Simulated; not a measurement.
(Pb,Sn)(Se,Te): Pb₃Sn₅Se₅Te₃

A 32-atom cell of (Pb,Sn)(Se,Te) started in the rock salt structure, site fractions Pb 0.375, Sn 0.625, Se 0.625, Te 0.375, short-range order -0.02 among the nearest mixed sites of the first mixed sublattice (0 is random, a negative value favours unlike neighbours), space group P1 at the end.

The mixing enthalpy is taken against the end members in the rock salt type (which need not be the stable form of SnSe), relaxed in the same cell and mesh, weighted by the products of the site fractions, with SnSe and SnTe held in the symmetric form, which may not be a minimum.

Level of theory: PBE (plane waves to 420 eV, PAW). No spin–orbit coupling; with elements this heavy it can move edges by tenths of an eV. Its k-point mesh 3×3×3, Fermi–Dirac width 0.01 eV.

The volume per atom is 30.71 Å³ and the Se–Sn bonds (within 1.22 times the sum of covalent radii) is 3.087 Å on average, from 3.003 to 3.147 (38). The Pb–Se bonds (within 1.22 times the sum of covalent radii) comes out as 3.123 Å on average, from 3.054 to 3.187 (22) and the Sn–Te bonds (within 1.22 times the sum of covalent radii) comes out as 3.164 Å on average, from 3.096 to 3.234 (22). The Pb–Te bonds (within 1.22 times the sum of covalent radii) is 3.224 Å on average, from 3.162 to 3.269 (14) and the mixing enthalpy per site of the first mixed sublattice is 41 meV. The departure of the mean lattice parameter from Vegard's line comes out as +0.2 %. The PBE gap over the mesh and listed points off it comes out as 0.07 eV.

```
CELL_PARAMETERS angstrom
     -6.26327     6.26285     6.25883
      6.26572    -6.26254     6.26097
      6.26620     6.26547    -6.25852
ATOMIC_POSITIONS crystal
  Pb 0.00538 0.24393 0.75094
  Pb 0.00836 0.50839 0.51592
  Sn 0.00788 0.76626 0.25767
  Pb 0.24973 0.00467 0.75580
  Sn 0.00612 0.00022 0.99493
  Pb 0.25573 0.25028 0.50502
  Sn 0.26372 0.50025 0.25006
  Sn 0.49987 0.74954 0.74977
  Sn 0.25647 0.75579 0.00163
  Sn 0.49967 0.99883 0.49870
  Sn 0.48786 0.24415 0.24325
  Pb 0.74363 0.50070 0.74364
  Sn 0.48978 0.49552 0.99574
  Sn 0.74898 0.75483 0.50442
  Sn 0.74205 0.99178 0.24948
  Pb 0.73509 0.23450 0.98532
  Se 0.50050 0.75074 0.25022
  Se 0.49825 0.99592 0.00155
  Se 0.49835 0.24908 0.74875
  Te 0.74735 0.50264 0.25007
  Se 0.49975 0.50308 0.49688
  Te 0.75022 0.75268 0.00262
  Se 0.74629 0.99279 0.74541
  Te 0.00000 0.24773 0.24724
  Te 0.74417 0.24417 0.49376
  Te 0.00550 0.50560 0.00536
  Se 0.00088 0.75505 0.75428
  Se 0.25055 0.99803 0.24741
  Se 0.99457 0.99446 0.49484
  Se 0.25297 0.25208 0.00509
  Se 0.25790 0.50700 0.75767
  Te 0.25241 0.74933 0.49656
```
